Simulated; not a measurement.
Data:

```
CELL_PARAMETERS angstrom
      0.00000     1.73758     1.73758
      1.73758     0.00000     1.73758
      1.73758     1.73758     0.00000
ATOMIC_POSITIONS crystal
  Ni 0.00000 0.00000 0.00000
```

Space group of this cell: Fm-3m, fcc (Cu type). The cell is taken as given; by PBEsol its mean pressure is -2.1 GPa.

Signs of the converged moments (0: under 0.4 μB), in the order of the atoms: +.

All runs by the program, plane waves and PAW, couplings at constrained moments in the imposed ferromagnetic order; the base is PBEsol.

Convention: E = −Σ J_ij e_i·e_j over ordered pairs i ≠ j of unit vectors, so each pair counts twice and J > 0 favours parallel moments.

```tsv
run	moment of Ni1 (μB, in a sphere of 0.41 times the shortest bond)	J to Ni1 at 2.46 Å in the base (meV)	mean-field T (K)	Tyablikov T (K)
base	0.64	5.7	590	490
LDA in place of PBEsol	[?]	[?]	[?]	460
PBE in place of PBEsol	[?]	[?]	[?]	500
lattice scaled by 0.98	0.63	6.0	620	500
lattice scaled by 1.02	0.66	5.5	560	460
```

**Question.** Complete the blanks.

**Answer.** 
- LDA in place of PBEsol, moment of Ni1 (μB, in a sphere of 0.41 times the shortest bond): 0.62
- LDA in place of PBEsol, J to Ni1 at 2.46 Å in the base (meV): 5.3
- LDA in place of PBEsol, mean-field T (K): 550
- PBE in place of PBEsol, moment of Ni1 (μB, in a sphere of 0.41 times the shortest bond): 0.65
- PBE in place of PBEsol, J to Ni1 at 2.46 Å in the base (meV): 5.8
- PBE in place of PBEsol, mean-field T (K): 600
